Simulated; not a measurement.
Sr3BiN in the anti-perovskite structure (space group Pm-3m, No. 221; a cell from a computed database, its experimental status unchecked)

```cif
data_BiNSr3
_chemical_formula_sum 'Sr3 Bi1 N1'
_space_group_name_H-M_alt 'P 1'
_space_group_IT_number 1
_cell_length_a 5.22411
_cell_length_b 5.22411
_cell_length_c 5.22411
_cell_angle_alpha 90.000
_cell_angle_beta 90.000
_cell_angle_gamma 90.000
loop_
_space_group_symop_operation_xyz
  'x, y, z'
loop_
_atom_site_label
_atom_site_type_symbol
_atom_site_fract_x
_atom_site_fract_y
_atom_site_fract_z
_atom_site_occupancy
Sr1 Sr 0.50000 0.50000 0.00000 1
Sr2 Sr 0.00000 0.50000 0.50000 1
Sr3 Sr 0.50000 0.00000 0.50000 1
Bi1 Bi 0.00000 0.00000 0.00000 1
N1 N 0.50000 0.50000 0.50000 1
```

Level of theory: r2SCAN, no spin-orbit coupling, earlier PAW set. Γ-centred 7×7×7 mesh, Fermi–Dirac width 0.05 eV.

```json
{
  "volume_per_atom": "28.51 Å³",
  "density": "5.66 g/cm³",
  "band_gap": "0.60 eV, direct at Γ",
  "Electron mass (degenerate bands, along [100])": "0.12, 0.68 mₑ",
  "Hole mass (degenerate bands, along [100])": "0.098, 0.46, 0.46 mₑ",
  "Lowest conduction-band minima above the VBM": "Γ 0.60 eV",
  "total_energy": "-4693.780 eV/atom (σ→0; compares only within this code and set-up)"
}
```

Spin-orbit coupling, missing from the scalar runs, can matter with Bi. Masses are band curvatures over ±0.01 Å⁻¹ around the edge. Stability against distortions was not tested.
